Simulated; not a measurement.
```xyz
10
Lattice="4.2414 0.0000 0.0000 -2.1207 3.6732 0.0000 0.0000 0.0000 35.9000" Properties=species:S:1:pos:R:3 pbc="T T T"
Te     0.0000     2.4488     8.6731
Sb     2.1207     1.2244    10.3888
Te     0.0000     0.0000    12.3703
Sb     0.0000     2.4488    14.3455
Te     2.1207     1.2244    16.0705
Te     2.1207     1.2244    19.8295
Sb     0.0000     2.4488    21.5545
Te     0.0000     0.0000    23.5297
Sb     2.1207     1.2244    25.5111
Te     0.0000     2.4488    27.2269
```

Values marked by level come from PBE+D3(BJ) (plane waves to 420 eV, PAW); HSE06 (plane waves to 420 eV, PAW). Geometries and values that name no level are of the first. Scalar-relativistic, without spin–orbit coupling; with elements this heavy it can move edges by tenths of an eV. Its k-point mesh 9×9×1, Fermi–Dirac width 0.01 eV. HSE06 ran on meshes of its own (6×6×1); its edges and gaps are taken over the mesh and over extra points off it, mostly where PBE has its edges. A dipole correction is on.

Q: Name the layers and their stacking, and give its binding and gap.

A: 2 layers of Sb2Te3, started at antiparallel, no shift (facing Te atop Te, which symmetry holds and which is mostly a maximum against sliding).
- step of the vacuum level across the stack (top less bottom): 0.00 eV
- interaction energy of the frozen layers: -15.2 meV/Å²
- interaction energy without the D3 term at this geometry: +1.1 meV/Å²
- PBE gap over the mesh and listed points off it: 0.59 eV, indirect (lowest direct gap 0.71 eV)
- valence and conduction edges under the vacuum level of the lower face: 4.77 and 4.17 eV
- HSE06 gap at the same geometry: 0.94 eV
